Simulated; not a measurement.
**KNbO3: response to strain**

Take KNbO₃ (space group P4mm, No. 99; a = 3.9920 Å, c = 4.2285 Å) as the base. Axes: x, y, z lie along a, b, c of the conventional cell.

Strains are applied to the cell and any free atomic positions relax; under stress the whole cell relaxes.

Computed with plane-wave PAW DFT at the PBE level (unnamed code 420 eV), without spin-orbit coupling, earlier PAW set.

Notes on the quantities. pressure: mean of the normal stresses, compression positive; energy relative to the base: free energy F.

```json
[
 {"change": "base", "band gap": "1.60 eV", "volume per atom": "13.48 Å³", "pressure": "0.00 GPa", "energy relative to the base": "0 meV/atom", "smallest direct gap": "2.48 eV"},
 {"change": "isotropic strain −0.28 %", "band gap": "1.61 eV", "volume per atom": "13.36 Å³", "pressure": "1.08 GPa", "energy relative to the base": "+0.4 meV/atom", "smallest direct gap": "2.50 eV"},
 {"change": "isotropic strain +0.38 %", "band gap": "1.58 eV", "volume per atom": "13.63 Å³", "pressure": "-1.39 GPa", "energy relative to the base": "+0.7 meV/atom", "smallest direct gap": "2.45 eV"},
 {"change": "isotropic strain +5.01 %", "band gap": "(withheld)", "volume per atom": "15.61 Å³", "pressure": "(withheld)", "energy relative to the base": "(withheld)", "smallest direct gap": "(withheld)"},
 {"change": "uniaxial strain ε_yy = +0.73 %", "band gap": "1.58 eV", "volume per atom": "13.58 Å³", "pressure": "-1.12 GPa", "energy relative to the base": "+0.7 meV/atom", "smallest direct gap": "2.44 eV"},
 {"change": "tensor shear ε_xy = −1.14 %", "band gap": "1.59 eV", "volume per atom": "13.48 Å³", "pressure": "0.02 GPa", "energy relative to the base": "+2.0 meV/atom", "smallest direct gap": "2.38 eV"},
 {"change": "uniaxial stress, 2 GPa compression along z", "band gap": "1.57 eV", "volume per atom": "13.22 Å³", "pressure": "–", "energy relative to the base": "+2.0 meV/atom", "smallest direct gap": "2.42 eV"}
]
```

Problem. Complete the table.

Solution. 
- isotropic strain +5.01 %, band gap: 1.34 eV
- isotropic strain +5.01 %, pressure: -12.51 GPa
- isotropic strain +5.01 %, energy relative to the base: +97 meV/atom
- isotropic strain +5.01 %, smallest direct gap: 2.10 eV

Semilocal Kohn–Sham gaps tend to fall short of experiment. Beyond what the load breaks, stability against distortions was not tested. This is not the structure that KNbO3 has at room temperature and ambient pressure.
